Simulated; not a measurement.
Adsorption energy and surface dipole of O2 on the 1x1 (10-10) surface of wurtzite ZnO (cut with top plane O + Zn), one in a 2x1 cell, started at the site 'top Zn #2', worked from the runs' numbers; total energies count from the potentials' own zero.

Host crystal: wurtzite ZnO, with a band gap (PBE, scalar-relativistic without spin-orbit coupling).

Method: PBE with D3(BJ) dispersion (plane waves to 420 eV, PAW).

Model: 34-atom slab, 9.4 Å thick at the start under the adsorbate (thin: gaps and levels are the slab's own), 3x4x1 mesh, Fermi-Dirac 0.01 eV, dipole correction, 16 atoms held, the rest relaxed; no symmetry held; spin-polarised from one start with parallel moments (other orders not tried), ending with about 2.0 μB a cell; orders that need a larger cell were not tried, no spin-orbit, no U. At the end no host atom lies within bonding distance. In D3-corrected PBE it is, or lies within 0.03 eV of, the lowest of the starts that converged.

```csv
quantity,value
slab with the adsorbate,-63321.778 eV
"clean slab, same cell and mesh",-62191.661 eV
"reference, O2(g)",-1129.944 eV
area of the cell,34.72 Å²
change of the step from the bottom to the top vacuum level,-0.234 eV
```

Problem. What is the adsorption energy against this reference?

Solution. E(slab + adsorbate) − E(slab) − E(reference) = -0.17 eV, so in this state the adsorbate is more stable than in the reference, at a coverage of 2.88 a nm².

Problem. What dipole does adsorption add to the slab along the outward normal (Helmholtz relation, ε₀ = 0.005526 e/(V·Å))?

Solution. p = −ε₀·A·ΔV = 0.045 e·Å = 0.22 D; its positive end points to the vacuum, which lowers the vacuum level.
